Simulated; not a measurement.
A 64-atom cell of S on the Zn site in zinc-blende ZnS, charge +1, off equilibrium (a step of a relaxation). All values below come from PBE, PAW (plane waves to 420 eV). 2×2×2 shifted k-points, spin-polarised from a moment of 1 μB. The relaxation began from the geometry relaxed at the charge before, with small random moves. Other starts of this defect can end lower.

```
64
Lattice="10.887 0.000 0.000 0.000 0.000 -10.887 0.000 10.887 0.000" Properties=species:S:1:pos:R:3 pbc="T T T"
S      0.372     0.341    -0.344
Zn     0.013     2.750    -2.784
Zn     2.782     2.791    -0.031
Zn     2.762     0.027    -2.759
S      1.353     4.082    -1.363
S      1.354     1.358    -4.087
S      4.080     1.357    -1.358
S      4.071     4.078    -4.079
Zn    -0.006     5.442     0.000
Zn    -0.055     8.141    -2.749
Zn     2.768     8.116     0.060
Zn     2.711     5.439    -2.726
S      1.428     9.445    -1.431
S      1.352     6.803    -4.081
S      4.075     6.797    -1.364
S      4.095     9.514    -4.106
Zn    -0.005    -0.009    -5.449
Zn    -0.068     2.724    -8.106
Zn     2.711     2.724    -5.445
Zn     2.762    -0.058    -8.107
S      1.353     4.074    -6.808
S      1.419     1.419    -9.475
S      4.074     1.361    -6.806
S      4.098     4.100    -9.518
Zn    -0.009     5.455    -5.457
Zn    -0.045     8.168    -8.192
Zn     2.710     8.161    -5.445
Zn     2.713     5.446    -8.167
S      1.336     9.507    -6.799
S      1.340     6.794    -9.515
S      4.069     6.794    -6.798
S      4.086     9.516    -9.522
Zn     5.449    -0.009    -0.006
Zn     5.439     2.722    -2.726
Zn     8.116     2.731     0.037
Zn     8.110    -0.031    -2.743
S      6.793     4.081    -1.363
S      6.793     1.359    -4.089
S      9.424     1.450    -1.453
S      9.509     4.104    -4.110
Zn     5.453     5.452     0.002
Zn     5.444     8.160    -2.718
Zn     8.208     8.183     0.054
Zn     8.157     5.444    -2.722
S      6.795     9.507    -1.347
S      6.792     6.794    -4.079
S      9.508     6.795    -1.348
S      9.509     9.519    -4.085
Zn     5.449    -0.007    -5.457
Zn     5.442     2.719    -8.164
Zn     8.156     2.721    -5.452
Zn     8.184    -0.038    -8.194
S      6.788     4.077    -6.799
S      6.793     1.346    -9.515
S      9.503     1.340    -6.797
S      9.512     4.084    -9.523
Zn     5.429     5.440    -5.441
Zn     5.443     8.148    -8.150
Zn     8.142     8.146    -5.446
Zn     8.146     5.441    -8.153
S      6.795     9.515    -6.803
S      6.798     6.798    -9.521
S      9.509     6.796    -6.803
S      9.499     9.499    -9.514
```

Question: Which atoms (counted from 1) feel the largest forces, and how much energy is released by the end of this relaxation?

Answer: 
| atom | Fx | Fy | Fz | size (eV/Å) |
|---|---|---|---|---|
| Zn43 | -0.34 | -0.22 | -0.32 | 0.51 |
| S1 | -0.28 | -0.21 | 0.27 | 0.44 |
| S64 | 0.21 | 0.18 | 0.07 | 0.28 |
| Zn52 | -0.19 | 0.13 | 0.15 | 0.28 |
| Zn10 | -0.15 | -0.21 | -0.07 | 0.26 |
| S13 | 0.15 | 0.20 | 0.07 | 0.26 |
Relaxation lowers the energy by 0.099 eV.
